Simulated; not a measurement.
Levels about the gap of amorphous Al₂₈O₄₂H (71 atoms in a cell of 770 Å³, 3.08 g/cm³; zone centre alone, so wide bands show as single levels with stretches between that a denser mesh fills), at the geometry that PBE relaxed, where it gives 0.2 GPa on a denser mesh. The participation number counts the atoms over which a state spreads; weights are charges in smoothed Voronoi cells. The levels come from a single point, so bond lengths are those of that geometry. Method of the levels: PBE, scalar-relativistic without spin-orbit coupling. Sampling: the zone centre alone; Fermi-Dirac width 0.02 eV; collinear spin, started from a total moment of 1 μB (at the end a net moment of 1.0 μB). The usual formal charges leave 1 electrons over, so the level spacing at the Fermi energy parts defect or band states and needn't be the band gap. In the spin-polarised cell the level spacing at the Fermi energy can part levels of unlike spin. At PBE the levels at the filled edge of the gap are localised (band-tail or defect states), and the nearest spread-out levels lie 3.5 eV apart at the zone centre.

It comes from a melt-quench run on a machine-learned potential (CHGNet), relaxed afterwards by DFT. O atoms were pushed apart under 1.9 Å during the dynamics, to hinder bonds among them. The hot cell started wider than the set density and was brought back towards it in steps. It is the lowest in DFT energy of 2 quenches. It is a model cell: composition and starting density were chosen by hand, and all elements were melted together. No dispersion term was used. Its density started from a set value of 3.08 and ended at 3.08 g/cm³. The quench (nominally 460 K/ps over its main leg) was far faster than any real one, so the model tends to hold more defects than a real film. Values belong to this one cell and scatter from quench to quench. The volume was held where the preparation left it, at a PBE pressure of 0.2 GPa. Stress components on the final sampling reach 2.6 GPa. On a 2×2×2 Γ-centred mesh force components of up to 0.30 eV/Å stay, since the relaxation ran on the zone centre alone. Cycles of charging lowered its energy after that relaxation.

| E - E(highest filled), eV | filling | spin | participation number | largest on | weight O | weight Al | weight H |
|---|---|---|---|---|---|---|---|
| -2.44 | filled | up | 11.8 | O, 3 neighbours | 0.95 | 0.05 | 0.00 |
| -2.44 | filled | dn | 11.8 | O, 3 neighbours | 0.95 | 0.05 | 0.00 |
| -2.35 | filled | up | 5.7 | O, 3 neighbours | 0.95 | 0.05 | 0.00 |
| -2.34 | filled | dn | 5.8 | O, 3 neighbours | 0.95 | 0.05 | 0.00 |
| -2.24 | filled | up | 5.8 | O, 3 neighbours | 0.94 | 0.06 | 0.00 |
| -2.23 | filled | dn | 5.7 | O, 3 neighbours | 0.94 | 0.06 | 0.00 |
| 0.00 | filled | up | 7.4 | Al, 4 neighbours | 0.44 | 0.56 | 0.00 |
| 0.93 | empty | dn | 32.9 | Al, 4 neighbours | 0.52 | 0.48 | 0.01 |
| 1.63 | empty | up | 51.2 | Al, 4 neighbours | 0.54 | 0.45 | 0.01 |
| 2.27 | empty | dn | 12.4 | Al, 4 neighbours | 0.47 | 0.53 | 0.01 |
| 3.34 | empty | up | 18.0 | Al, 4 neighbours | 0.57 | 0.42 | 0.01 |
| 3.43 | empty | dn | 18.9 | Al, 4 neighbours | 0.58 | 0.41 | 0.01 |
| 3.60 | empty | up | 34.7 | O, 3 neighbours | 0.59 | 0.40 | 0.00 |
| 3.63 | empty | dn | 35.0 | O, 3 neighbours | 0.59 | 0.40 | 0.00 |

Most localised among these is the filled level at -2.23 eV, on a O atom, which has 3 neighbours (Al 1.74 Å, Al 1.84 Å, Al 1.86 Å).
